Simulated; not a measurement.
Cell and atoms of liquid or glassy (it is in mid-quench) tantalum oxide (Ta₁₆O₃₉): The frame is taken from the quench, at a set temperature of 1170 K (mean kinetic temperature of the ramp that ends there 1379 K), run with the CHGNet potential and a short-range wall. O atoms were pushed apart under 1.9 Å during the dynamics, to hinder bonds among them. The volume is set by the preparation, not predicted. It is a model cell: composition and starting density were chosen by hand, and all elements were melted together. Formal charges leave 2 electrons over. Levels lie close to the Fermi energy in this frame, and no moments were tried. The stretch lasted under a few ps.

```xyz
55
Lattice="9.0792 0.0000 0.0000 0.0000 9.0792 0.0000 0.0000 0.0000 9.0792" Properties=species:S:1:pos:R:3 pbc="T T T"
Ta     3.2830     7.0937     5.9223
Ta     4.9569     0.5745     1.7980
Ta     0.1826     7.9508     6.9074
Ta     1.3325     6.5070     2.6498
Ta     5.8811     8.8631     5.0819
Ta     1.9263     2.2089     1.3994
Ta     5.4204     3.6866     2.2594
Ta     7.7832     5.5976     8.9021
Ta     1.8319     4.2229     7.4380
Ta     8.8979     0.4938     3.5914
Ta     4.6144     3.4683     5.4739
Ta     7.8730     4.8861     5.2848
Ta     4.0642     6.2557     0.3688
Ta     8.8124     3.7167     2.6184
Ta     3.0412     0.8924     7.7138
Ta     6.6527     8.5753     8.4941
O      4.8103     5.5222     1.8943
O      6.3286     2.0713     2.7526
O      5.4563     1.4821     5.7404
O      0.3094     7.9950     2.4359
O      4.2775     3.7462     3.7699
O      2.3423     6.4647     1.0060
O      1.2738     8.9052     8.0593
O      6.2572     3.9629     5.9816
O      7.4339     8.4725     3.9490
O      2.5936     6.8535     3.9598
O      4.0863     2.6757     1.3397
O      0.0010     2.5303     4.0086
O      3.1395     0.6024     0.7052
O      2.8882     0.0004     5.9732
O      0.1530     4.5283     8.1194
O      4.7747     7.9941     0.9803
O      8.8377     5.6659     1.4541
O      6.2743     6.6009     8.3281
O      5.2809     7.1294     5.4992
O      1.5314     6.3551     6.7479
O      0.2760     5.5029     3.7969
O      8.3833     7.5413     8.7621
O      4.9792     0.4832     7.9636
O      0.4342     8.9358     5.3247
O      1.5284     4.0447     2.1638
O      1.7396     0.9403     2.7962
O      6.8455     0.1759     1.2016
O      0.0679     2.4718     0.9806
O      7.3529     8.7921     6.5825
O      1.8128     2.3016     8.4998
O      6.6706     4.3119     0.4248
O      7.1043     4.5590     3.3211
O      4.5705     9.0692     3.5746
O      0.2152     3.8635     6.0519
O      3.3977     4.9921     6.0059
O      3.1273     2.5584     6.5476
O      3.6295     7.3713     7.6754
O      7.7830     6.1591     6.7070
O      3.4019     4.5384     8.6466
```

Calculation: PBE, scalar-relativistic without spin-orbit coupling (plane waves to 420 eV, PAW). Sampling: the zone centre alone; Fermi-Dirac width 0.1 eV; no spin polarisation. One k-point is coarse where levels lie close to the Fermi energy, as here: forces can move by some tenths of an eV/Å on a denser mesh.

Question: What static pressure (without the ions' kinetic part) does the frame have on this sampling and cutoff?

Answer: 1.39 GPa

Question: Predict the force on each atom.

Answer: 
```json
[
 {"atom": "Ta1", "Fx": "-0.59", "Fy": "-0.25", "Fz": "-1.83"},
 {"atom": "Ta2", "Fx": "-0.88", "Fy": "0.75", "Fz": "0.62"},
 {"atom": "Ta3", "Fx": "0.72", "Fy": "-1.56", "Fz": "1.36"},
 {"atom": "Ta4", "Fx": "0.28", "Fy": "0.14", "Fz": "-1.51"},
 {"atom": "Ta5", "Fx": "0.60", "Fy": "0.51", "Fz": "-0.51"},
 {"atom": "Ta6", "Fx": "0.71", "Fy": "-1.04", "Fz": "-0.63"},
 {"atom": "Ta7", "Fx": "2.22", "Fy": "1.16", "Fz": "-2.26"},
 {"atom": "Ta8", "Fx": "4.13", "Fy": "-0.78", "Fz": "-0.11"},
 {"atom": "Ta9", "Fx": "1.16", "Fy": "-0.64", "Fz": "-1.29"},
 {"atom": "Ta10", "Fx": "3.50", "Fy": "-0.22", "Fz": "0.28"},
 {"atom": "Ta11", "Fx": "-3.07", "Fy": "-2.83", "Fz": "5.20"},
 {"atom": "Ta12", "Fx": "3.05", "Fy": "-1.01", "Fz": "1.66"},
 {"atom": "Ta13", "Fx": "-0.93", "Fy": "-0.05", "Fz": "-1.76"},
 {"atom": "Ta14", "Fx": "-1.49", "Fy": "1.43", "Fz": "-2.85"},
 {"atom": "Ta15", "Fx": "-0.43", "Fy": "-1.44", "Fz": "-0.34"},
 {"atom": "Ta16", "Fx": "-1.77", "Fy": "-2.08", "Fz": "-0.04"},
 {"atom": "O17", "Fx": "0.31", "Fy": "-0.58", "Fz": "0.41"},
 {"atom": "O18", "Fx": "-0.58", "Fy": "-0.28", "Fz": "-0.66"},
 {"atom": "O19", "Fx": "-0.48", "Fy": "1.37", "Fz": "-1.61"},
 {"atom": "O20", "Fx": "-0.27", "Fy": "2.00", "Fz": "0.91"},
 {"atom": "O21", "Fx": "-0.93", "Fy": "0.27", "Fz": "-2.28"},
 {"atom": "O22", "Fx": "0.49", "Fy": "0.55", "Fz": "-0.14"},
 {"atom": "O23", "Fx": "0.43", "Fy": "0.66", "Fz": "-1.02"},
 {"atom": "O24", "Fx": "2.52", "Fy": "1.65", "Fz": "0.15"},
 {"atom": "O25", "Fx": "-2.56", "Fy": "0.46", "Fz": "0.40"},
 {"atom": "O26", "Fx": "0.53", "Fy": "0.51", "Fz": "1.01"},
 {"atom": "O27", "Fx": "0.53", "Fy": "-0.54", "Fz": "0.99"},
 {"atom": "O28", "Fx": "-1.01", "Fy": "-1.82", "Fz": "-0.49"},
 {"atom": "O29", "Fx": "0.10", "Fy": "0.78", "Fz": "-0.01"},
 {"atom": "O30", "Fx": "0.95", "Fy": "-1.19", "Fz": "0.02"},
 {"atom": "O31", "Fx": "0.23", "Fy": "0.77", "Fz": "2.85"},
 {"atom": "O32", "Fx": "0.68", "Fy": "-1.14", "Fz": "-0.15"},
 {"atom": "O33", "Fx": "-1.40", "Fy": "-0.83", "Fz": "-0.82"},
 {"atom": "O34", "Fx": "-4.47", "Fy": "2.40", "Fz": "1.23"},
 {"atom": "O35", "Fx": "-1.35", "Fy": "0.20", "Fz": "-0.01"},
 {"atom": "O36", "Fx": "-1.27", "Fy": "0.75", "Fz": "-0.22"},
 {"atom": "O37", "Fx": "-2.27", "Fy": "-2.31", "Fz": "3.23"},
 {"atom": "O38", "Fx": "0.27", "Fy": "1.42", "Fz": "-0.37"},
 {"atom": "O39", "Fx": "0.89", "Fy": "0.25", "Fz": "0.63"},
 {"atom": "O40", "Fx": "-0.04", "Fy": "0.74", "Fz": "-2.31"},
 {"atom": "O41", "Fx": "2.87", "Fy": "-0.42", "Fz": "0.65"},
 {"atom": "O42", "Fx": "-1.03", "Fy": "1.30", "Fz": "-0.11"},
 {"atom": "O43", "Fx": "-0.30", "Fy": "0.93", "Fz": "-0.89"},
 {"atom": "O44", "Fx": "-1.41", "Fy": "0.00", "Fz": "3.14"},
 {"atom": "O45", "Fx": "-0.15", "Fy": "0.35", "Fz": "1.74"},
 {"atom": "O46", "Fx": "0.84", "Fy": "0.91", "Fz": "-1.22"},
 {"atom": "O47", "Fx": "-1.72", "Fy": "-2.35", "Fz": "2.14"},
 {"atom": "O48", "Fx": "-0.54", "Fy": "-0.46", "Fz": "0.73"},
 {"atom": "O49", "Fx": "1.07", "Fy": "0.64", "Fz": "-1.50"},
 {"atom": "O50", "Fx": "-1.12", "Fy": "1.13", "Fz": "-2.29"},
 {"atom": "O51", "Fx": "0.67", "Fy": "-0.77", "Fz": "-0.23"},
 {"atom": "O52", "Fx": "0.29", "Fy": "0.55", "Fz": "0.21"},
 {"atom": "O53", "Fx": "1.03", "Fy": "-0.69", "Fz": "2.94"},
 {"atom": "O54", "Fx": "1.71", "Fy": "-0.72", "Fz": "-2.32"},
 {"atom": "O55", "Fx": "-0.69", "Fy": "1.41", "Fz": "-0.70"}
]
```
(forces in eV/Å)
